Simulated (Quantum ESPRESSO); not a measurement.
# Convergence series on Hf₃Ge (I4/mmm, 4 atoms in the cell)

```
CELL_PARAMETERS angstrom
     -2.09397     2.09397     4.63807
      2.09397    -2.09397     4.63807
      2.09397     2.09397    -4.63807
ATOMIC_POSITIONS crystal
  Hf 0.75000 0.25000 0.50000
  Hf 0.25000 0.75000 0.50000
  Hf 0.50000 0.50000 0.00000
  Ge 0.00000 0.00000 0.00000
```

Method of the run: PBEsol, PSlibrary PAW (PBE) pseudopotentials (plane waves; Quantum ESPRESSO 7.5).

The starting cell comes from a database of computed structures (which also holds hypothetical and non-ambient phases and stackings), without a prior relaxation at this level. In the base run, with a pressure of about -6 GPa the cell is away from its equilibrium volume at this level.

Held fixed: occupations = smearing; smearing = methfessel-paxton; degauss = 0.0099958 Ry; input_dft = pbesol; potentials = {Hf: Hf.pbe-spn-kjpaw_psl.1.0.0.UPF, Ge: Ge.pbe-n-kjpaw_psl.1.0.0.UPF}; K_POINTS = automatic 8 8 8 0 0 0; conv_thr = 1e-10 Ry; mixing_beta = 0.7. Moved along with it: ecutrho.

ΔF is the free energy per atom less that of the last row (82 Ry).

The series runs over ecutwfc = 22 Ry; 28 Ry; 33 Ry; 38 Ry; 44 Ry; 50 Ry; 55 Ry; 63 Ry; 72 Ry; 82 Ry.

Task: From which setting on does the energy stay within 5 meV/atom of the last one?

Result: From ecutwfc = 72 Ry on; the one before it is off by 6.2 meV/atom. Only the last setting checks this, so the series should go further.

Task: From which setting on does the pressure stay within 0.5 GPa of the last one?

Result: From ecutwfc = 50 Ry on; the one before it is off by 1.1 GPa. The value it settles on is -5.5 GPa at this level of theory and with the other settings as held.

```tsv
ecutwfc	ΔF (meV/atom)	pressure (GPa)	plane waves	iterations
22 Ry	1320.9	-37.43	974	13
28 Ry	418.5	-15.49	1391	14
33 Ry	193.1	-10.12	1772	13
38 Ry	94.7	-7.88	2189	11
44 Ry	42.1	-6.62	2746	11
50 Ry	18.8	-5.93	3312	11
55 Ry	10.6	-5.59	3816	12
63 Ry	6.2	-5.39	4661	12
72 Ry	3.8	-5.42	5686	12
82 Ry	0.00	-5.48	6928	13
```
